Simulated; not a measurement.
Starting geometry of a relaxation of a model of amorphous Si24O51Y2, as a machine-learned potential (CHGNet) left it. It is a model cell: composition and starting density were chosen by hand, and all elements were melted together.

```xyz
77
Lattice="10.5137 0.0000 0.0000 0.0000 10.5137 0.0000 0.0000 0.0000 10.5137" Properties=species:S:1:pos:R:3 pbc="T T T"
Si     6.0703     3.5933     5.2111
Si     9.7364     7.7889     4.0937
Si     4.0863     5.7942     4.1182
Si     6.0933     9.4698     7.3981
Si     8.4693     2.2003     3.8405
Si     0.0800     6.4594     1.3961
Si     4.0207     7.3779     6.4900
Si     6.2595     9.4443     1.7530
Si     3.2872     2.6345     9.5269
Si     7.7351     4.3566     7.5804
Si     0.6560     2.4984     5.2984
Si     8.1038     9.9842     9.9043
Si     9.8779     6.5125     6.9183
Si     7.4763     9.8700     4.4635
Si     4.9091     6.6559     1.2395
Si     3.6517     0.2590     1.0106
Si     1.9595     1.9985     2.5452
Si     8.4005     2.3897     0.6431
Si     5.9836     4.2100    10.2104
Si    10.4044     8.1370     9.4189
Si     2.4279     7.9749     0.3840
Si     4.3666     1.4420     6.8531
Si     0.8810     3.3932     0.7976
Si     2.1186     5.2434     6.0960
O      3.3115     1.1737    10.2365
O      6.9539     4.5628     6.1707
O      8.5618     2.9646     7.7009
O      9.7713     3.0291    10.4752
O      9.7026     9.6313     9.6510
O      4.8841     4.4118     4.4748
O      1.5192     8.2155     9.5472
O      9.4356     6.8382     5.4053
O      5.1986     0.2864     7.6972
O      8.8156     5.5717     7.6949
O      7.0913     3.0190     4.0690
O      3.3738     0.7624     5.8160
O      9.8145     6.8059     2.7728
O      8.6043     2.0144     2.2041
O      1.7293     3.2229     9.8008
O      3.5379     2.3847     7.9446
O      8.2664     1.1198    10.0405
O      0.8492     5.8798     6.8675
O      3.8127     7.1560     0.1189
O      2.4961     5.6415     4.5452
O      5.2371     8.0625     7.4050
O      9.8440     7.1148     0.0564
O      1.4486     1.6972     4.0804
O      5.9027     5.5898     0.5402
O      8.3843     0.7197     4.5212
O      2.7514     9.4369     0.9895
O      1.6037     3.6698     5.9357
O      3.2705     1.0454     2.3864
O      7.6285     9.4572     0.8421
O      9.7504     2.9581     4.5696
O      8.3408     8.6224     3.9416
O      1.5494     7.1616     1.4716
O      5.7739     7.9118     1.7860
O      7.2121     9.4848     8.6411
O      3.4226     5.8481     6.9601
O      4.4755     3.5800    10.1235
O      0.7599     1.7517     1.4209
O      6.8419     9.6224     5.9462
O      5.4783     2.3853     6.1152
O      5.2325    10.4227     0.9508
O      7.0264     3.2231     0.4889
O      6.3747    10.0615     3.2579
O      0.2225     4.8717     1.1532
O      4.6850     7.0449     5.0004
O      6.6055     4.5044     8.7496
O      0.4560     8.7917     4.3095
O      4.1686     6.0203     2.5263
O      2.7865     8.4024     6.4030
O      0.4359     1.3736     6.4880
O      9.9855     7.8341     7.8817
O      2.1746     3.5319     2.0128
Y     10.0921     1.8927     8.5155
Y      1.7058     9.9919     5.5766
```

All values below come from PBE, scalar-relativistic without spin-orbit coupling (plane waves to 420 eV, PAW). Sampling: the zone centre alone; Fermi-Dirac width 0.02 eV; no spin polarisation. The cell may change its volume and shape.

Cut-offs for bonds: Si-Si 2.60 Å, Si-O 1.96 Å, Si-Y 3.09 Å, O-O 1.58 Å, O-Y 2.82 Å, Y-Y 3.74 Å. Two cations that share two anions don't count as bonded, nor two that share one unless they lie closer than Si-Si 2.38 Å, Si-Y 3.01 Å, Y-Y 3.64 Å.

Question: What does the relaxation do?

Answer: The energy falls by 9 meV/atom in 31 steps, and the largest force component goes from 0.55 to 0.028 eV/Å. The calculation finished and met its thresholds. The volume changes by -2.9 %, to 1128.1 Å³ (the energy change holds a step of up to some meV/atom where a fresh plane-wave basis is taken at the new cell). Stress components of up to 0.0 GPa stay. Mean coordination at one set of cut-offs (metal atoms count anions alone where O, N, F or Cl are present): Si 4.04 to 4.04, O 2.08 to 2.08, Y 4.50 to 4.50.

Question: How do the atoms move (Å, apart from the cell's own change and a common shift)?

Answer: 
```json
[
 {"atom": "Y76", "dx": "0.38", "dy": "0.72", "dz": "-0.30"},
 {"atom": "O47", "dx": "0.44", "dy": "0.50", "dz": "0.10"},
 {"atom": "O34", "dx": "-0.33", "dy": "0.51", "dz": "-0.19"},
 {"atom": "O51", "dx": "-0.26", "dy": "-0.09", "dz": "0.47"},
 {"atom": "O27", "dx": "0.16", "dy": "0.50", "dz": "-0.06"},
 {"atom": "Y77", "dx": "-0.20", "dy": "-0.32", "dz": "0.26"},
 {"atom": "O74", "dx": "0.23", "dy": "0.27", "dz": "-0.23"},
 {"atom": "Si17", "dx": "0.26", "dy": "0.27", "dz": "0.01"},
 {"atom": "O44", "dx": "-0.12", "dy": "-0.31", "dz": "0.18"},
 {"atom": "O36", "dx": "-0.13", "dy": "-0.35", "dz": "0.03"},
 {"atom": "O72", "dx": "-0.15", "dy": "-0.33", "dz": "0.04"},
 {"atom": "O75", "dx": "0.23", "dy": "0.18", "dz": "-0.20"},
 {"atom": "O52", "dx": "0.23", "dy": "0.24", "dz": "-0.02"},
 {"atom": "O46", "dx": "0.09", "dy": "-0.10", "dz": "-0.30"},
 {"atom": "O68", "dx": "-0.03", "dy": "-0.28", "dz": "0.16"},
 {"atom": "O32", "dx": "0.25", "dy": "0.02", "dz": "-0.20"},
 {"atom": "O59", "dx": "-0.11", "dy": "-0.14", "dz": "0.26"},
 {"atom": "O63", "dx": "-0.11", "dy": "-0.20", "dz": "-0.20"},
 {"atom": "Si10", "dx": "-0.08", "dy": "0.29", "dz": "-0.06"},
 {"atom": "O37", "dx": "-0.16", "dy": "0.06", "dz": "-0.25"},
 {"atom": "O42", "dx": "-0.20", "dy": "-0.09", "dz": "0.20"},
 {"atom": "Si24", "dx": "-0.15", "dy": "-0.08", "dz": "0.24"},
 {"atom": "O30", "dx": "-0.09", "dy": "-0.19", "dz": "-0.18"},
 {"atom": "O61", "dx": "0.10", "dy": "0.15", "dz": "0.19"},
 {"atom": "O70", "dx": "0.03", "dy": "0.10", "dz": "-0.24"},
 {"atom": "O50", "dx": "0.06", "dy": "0.05", "dz": "0.25"},
 {"atom": "O65", "dx": "0.19", "dy": "0.17", "dz": "0.00"},
 {"atom": "O31", "dx": "0.08", "dy": "0.24", "dz": "0.01"},
 {"atom": "Si7", "dx": "-0.08", "dy": "-0.18", "dz": "0.15"},
 {"atom": "O60", "dx": "0.15", "dy": "-0.19", "dz": "-0.01"},
 {"atom": "Si3", "dx": "-0.11", "dy": "-0.20", "dz": "0.06"},
 {"atom": "O71", "dx": "-0.21", "dy": "0.06", "dz": "0.08"},
 {"atom": "Si22", "dx": "-0.06", "dy": "-0.21", "dz": "-0.08"},
 {"atom": "O26", "dx": "-0.22", "dy": "-0.04", "dz": "-0.02"},
 {"atom": "Si2", "dx": "0.01", "dy": "0.07", "dz": "-0.21"},
 {"atom": "Si13", "dx": "-0.03", "dy": "0.18", "dz": "-0.10"},
 {"atom": "O28", "dx": "0.13", "dy": "-0.15", "dz": "-0.05"},
 {"atom": "O41", "dx": "-0.20", "dy": "-0.02", "dz": "-0.03"},
 {"atom": "O69", "dx": "-0.02", "dy": "0.19", "dz": "0.04"},
 {"atom": "O48", "dx": "-0.12", "dy": "-0.05", "dz": "0.14"},
 {"atom": "Si6", "dx": "-0.03", "dy": "-0.01", "dz": "-0.18"},
 {"atom": "Si1", "dx": "-0.09", "dy": "-0.13", "dz": "-0.10"},
 {"atom": "O45", "dx": "-0.10", "dy": "-0.06", "dz": "0.13"},
 {"atom": "O40", "dx": "-0.03", "dy": "-0.14", "dz": "-0.08"},
 {"atom": "Si20", "dx": "0.07", "dy": "0.13", "dz": "-0.09"},
 {"atom": "O54", "dx": "0.10", "dy": "-0.10", "dz": "-0.09"},
 {"atom": "O62", "dx": "0.02", "dy": "-0.15", "dz": "0.08"},
 {"atom": "O73", "dx": "-0.03", "dy": "-0.13", "dz": "-0.10"},
 {"atom": "O58", "dx": "-0.05", "dy": "-0.12", "dz": "0.10"},
 {"atom": "Si9", "dx": "0.08", "dy": "-0.12", "dz": "-0.04"},
 {"atom": "Si21", "dx": "0.02", "dy": "0.13", "dz": "0.06"},
 {"atom": "O53", "dx": "0.07", "dy": "-0.01", "dz": "0.12"},
 {"atom": "O66", "dx": "-0.09", "dy": "-0.02", "dz": "0.09"},
 {"atom": "Si4", "dx": "-0.04", "dy": "-0.08", "dz": "0.08"},
 {"atom": "Si15", "dx": "-0.09", "dy": "0.00", "dz": "0.08"},
 {"atom": "O25", "dx": "-0.04", "dy": "-0.11", "dz": "-0.04"},
 {"atom": "O39", "dx": "0.09", "dy": "-0.03", "dz": "-0.07"},
 {"atom": "O38", "dx": "0.00", "dy": "-0.10", "dz": "-0.06"},
 {"atom": "Si16", "dx": "0.08", "dy": "0.05", "dz": "0.04"},
 {"atom": "Si18", "dx": "0.03", "dy": "-0.05", "dz": "-0.08"},
 {"atom": "Si19", "dx": "0.07", "dy": "0.03", "dz": "0.06"},
 {"atom": "Si11", "dx": "0.06", "dy": "-0.07", "dz": "-0.01"},
 {"atom": "O67", "dx": "0.04", "dy": "-0.01", "dz": "-0.09"},
 {"atom": "Si5", "dx": "0.01", "dy": "-0.09", "dz": "-0.03"},
 {"atom": "O57", "dx": "-0.03", "dy": "-0.01", "dz": "0.09"},
 {"atom": "O56", "dx": "-0.05", "dy": "0.07", "dz": "-0.03"},
 {"atom": "O43", "dx": "-0.02", "dy": "0.08", "dz": "0.02"},
 {"atom": "Si23", "dx": "0.08", "dy": "0.01", "dz": "0.00"},
 {"atom": "O64", "dx": "0.06", "dy": "-0.03", "dz": "-0.03"},
 {"atom": "O49", "dx": "-0.02", "dy": "-0.02", "dz": "0.06"},
 {"atom": "O33", "dx": "0.00", "dy": "-0.07", "dz": "0.00"},
 {"atom": "Si14", "dx": "-0.03", "dy": "-0.04", "dz": "0.05"},
 {"atom": "O35", "dx": "0.04", "dy": "-0.04", "dz": "-0.04"},
 {"atom": "Si12", "dx": "0.00", "dy": "0.01", "dz": "0.07"},
 {"atom": "O29", "dx": "0.00", "dy": "0.00", "dz": "0.05"},
 {"atom": "Si8", "dx": "0.00", "dy": "-0.02", "dz": "0.04"},
 {"atom": "O55", "dx": "-0.03", "dy": "-0.01", "dz": "-0.01"}
]
```
